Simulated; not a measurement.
Base system: Ni2P (space group P-62m, No. 189; non-magnetic).

```cif
data_Ni6P3
_chemical_formula_sum 'Ni6 P3'
_space_group_name_H-M_alt 'P-62m'
_space_group_IT_number 189
_space_group_name_Hall 'P -6 -2'
_cell_length_a 5.80475
_cell_length_b 5.80475
_cell_length_c 3.31843
_cell_angle_alpha 90.000
_cell_angle_beta 90.000
_cell_angle_gamma 120.000
loop_
_atom_site_label
_atom_site_type_symbol
_atom_site_symmetry_multiplicity
_atom_site_Wyckoff_symbol
_atom_site_fract_x
_atom_site_fract_y
_atom_site_fract_z
_atom_site_occupancy
Ni1 Ni 3 g 0.39967 0.39967 0.50000 1
Ni2 Ni 3 f 0.00000 0.25940 0.00000 1
P1 P 2 c 0.33333 0.66667 0.00000 1
P2 P 1 b 0.00000 0.00000 0.50000 1
```

All numbers come from Kohn–Sham DFT with the PBEsol functional, run with PAW and 420 eV plane waves, no spin-orbit coupling.

For the base:

```
Property           Result
---------------  --------
Volume per atom  10.76 Å³
```

It is then changed as follows: N takes the place of P on all its sites; the structure is relaxed again.

Task: Predict the new volume per atom.

Result: The volume per atom drops by 1.08 Å³ to 9.68 Å³.

Whether these cells are dynamically stable was not tested. As relaxed here, Ni2N is a hypothetical phase, not in the database extracts checked. Starting moments died away, wholly or in part, for P → N and the base; another magnetic solution may exist. All final runs are without spin polarisation. An odd electron count without spin: Ni2N and Ni2P.
